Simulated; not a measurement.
Cell of (BeTe)13/(ZnSe)5 zinc blende (111) superlattice on GaAs, with its geometry taken from a PBE run:

```xyz
36
Lattice="4.0631 0.0000 0.0000 -2.0315 3.5187 0.0000 0.0000 0.0000 58.8600" Properties=species:S:1:pos:R:3 pbc="T T T"
Be     0.0000     0.0000    -0.0889
Te     0.0000     0.0000     2.3647
Be     0.0000     2.3458     3.1612
Te     0.0000     2.3458     5.6141
Be     2.0315     1.1729     6.4130
Te     2.0315     1.1729     8.8659
Be     0.0000     0.0000     9.6652
Te     0.0000     0.0000    12.1181
Be     0.0000     2.3458    12.9175
Te     0.0000     2.3458    15.3705
Be     2.0315     1.1729    16.1699
Te     2.0315     1.1729    18.6229
Be     0.0000     0.0000    19.4223
Te     0.0000     0.0000    21.8752
Be     0.0000     2.3458    22.6746
Te     0.0000     2.3458    25.1275
Be     2.0315     1.1729    25.9267
Te     2.0315     1.1729    28.3796
Be     0.0000     0.0000    29.1788
Te     0.0000     0.0000    31.6316
Be     0.0000     2.3458    32.4306
Te     0.0000     2.3458    34.8834
Be     2.0315     1.1729    35.6824
Te     2.0315     1.1729    38.1359
Be     0.0000     0.0000    38.9306
Te     0.0000     0.0000    41.3733
Zn     0.0000     2.3458    42.4521
Se     0.0000     2.3458    44.9143
Zn     2.0315     1.1729    45.7395
Se     2.0315     1.1729    48.2201
Zn     0.0000     0.0000    49.0460
Se     0.0000     0.0000    51.5258
Zn     0.0000     2.3458    52.3502
Se     0.0000     2.3458    54.8307
Zn     2.0315     1.1729    55.6586
Se     2.0315     1.1729    58.1493
```

Level of theory: r2SCAN (plane waves to 500 eV, PAW). No spin–orbit coupling. Its k-point mesh 9×9×1, Fermi–Dirac width 0.01 eV.

### Question
Give the plane-averaged electrostatic potential energy of an electron along the normal (the smooth PAW potential), about its mean over the cell.

### Answer
(z (Å), V (eV)): (0.000, -4.12); (0.681, 3.27); (1.362, 2.59); (2.044, 0.54); (2.589, -0.59); (3.270, -3.73); (3.951, 3.32); (4.632, 2.37); (5.314, 0.65); (5.995, -2.87); (6.540, -3.49); (7.221, 3.40); (7.902, 2.21); (8.584, 0.77); (9.265, -3.11); (9.946, -1.45); (10.491, 3.48); (11.172, 2.04); (11.854, 0.88); (12.535, -3.35); (13.216, -1.22); (13.897, 3.91); (14.579, 0.59); (15.124, 0.98); (15.805, -3.58); (16.486, -1.00); (17.167, 3.94); (17.849, 0.45); (18.530, 1.56); (19.075, -3.79); (19.756, -0.78); (20.437, 3.96); (21.119, 0.32); (21.800, 1.57); (22.481, -5.10); (23.026, -0.56); (23.707, 3.98); (24.389, 0.20); (25.070, 1.57); (25.751, -5.17); (26.432, 1.17); (27.114, 3.91); (27.659, 0.09); (28.340, 1.56); (29.021, -5.21); (29.702, 1.36); (30.384, 3.88); (31.065, -0.38); (31.610, 1.53); (32.291, -5.24); (32.972, 1.54); (33.654, 3.84); (34.335, -0.37); (35.016, 0.57); (35.697, -4.66); (36.242, 1.73); (36.924, 3.79); (37.605, -0.36); (38.286, 0.35); (38.967, -4.49); (39.649, 3.00); (40.194, 3.81); (40.875, 0.10); (41.556, 0.81); (42.237, -5.58); (42.919, -0.69); (43.600, 4.21); (44.145, 1.99); (44.826, -1.87); (45.507, -6.27); (46.189, -1.06); (46.870, 4.17); (47.551, 1.15); (48.232, -2.55); (48.777, -6.21); (49.459, -1.39); (50.140, 4.13); (50.821, 1.47); (51.502, -2.26); (52.184, -6.13); (52.729, -1.70); (53.410, 4.08); (54.091, 1.80); (54.772, -1.96); (55.454, -6.17); (56.135, -0.73); (56.680, 3.91); (57.361, 2.00); (58.042, -2.12); (58.724, -5.06)
